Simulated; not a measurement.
The reference is Be in the hcp (Mg type) structure (space group P6_3/mmc, No. 194; a = 2.264 Å, c = 3.564 Å).

Structures relaxed with r2SCAN, scalar-relativistic without spin-orbit coupling.

Base:

Simulated powder pattern, Cu Kα1, λ = 1.54056 Å (kinematic, ideal powder, no thermal factors, no anomalous dispersion; the 14 strongest lines at most, above 2 %, up to 2θ = 90°):

```csv
2θ (°),I/Imax (%),hkl
46.27,26,(100)
51.22,25,(002)
53.29,100,(101)
71.49,14,(102)
85.77,19,(110)
```

The change: a fraction x = 0.375 of the Be sites is given to Li, ordered in a cell of 8 atoms (starting symmetry Amm2) and fully relaxed.

Starting cell:

```
CELL_PARAMETERS angstrom
      0.00000     0.00000    -4.18638
     -2.65910    -4.60570     0.00000
     -2.65910     4.60570     0.00000
ATOMIC_POSITIONS crystal
  Li 0.25000 0.83333 0.16667
  Be 0.25000 0.83333 0.66667
  Li 0.25000 0.33333 0.66667
  Be 0.25000 0.33333 0.16667
  Be 0.75000 0.66667 0.83333
  Li 0.75000 0.66667 0.33333
  Be 0.75000 0.16667 0.33333
  Be 0.75000 0.16667 0.83333
```

**Question.** How do the reflections move or split?

**Answer.** 
Simulated powder pattern, Cu Kα1, λ = 1.54056 Å (kinematic, ideal powder, no thermal factors, no anomalous dispersion; the 14 strongest lines at most, above 2 %, up to 2θ = 90°):

```csv
2θ (°),I/Imax (%),hkl
19.37,24,(002)
21.51,4.1,(011)
43.84,53,(022)
46.07,100,(104)
47.12,52,(200)
50.10,98,(122)
65.75,3.1,(106)
66.31,30,(222)
74.42,16,(026)
79.13,10,(126)
83.59,9.8,(040)
84.58,6.5,(008)
86.86,17,(304)
89.86,20,(322)
```

The indices refer to each structure's own conventional cell; one index is shown for lines that coincide. The space group is now Amm2 (No. 38).

Each cell is one ordered arrangement of few atoms, which overstates ordering effects compared with a random alloy. Stability against distortions was not tested.
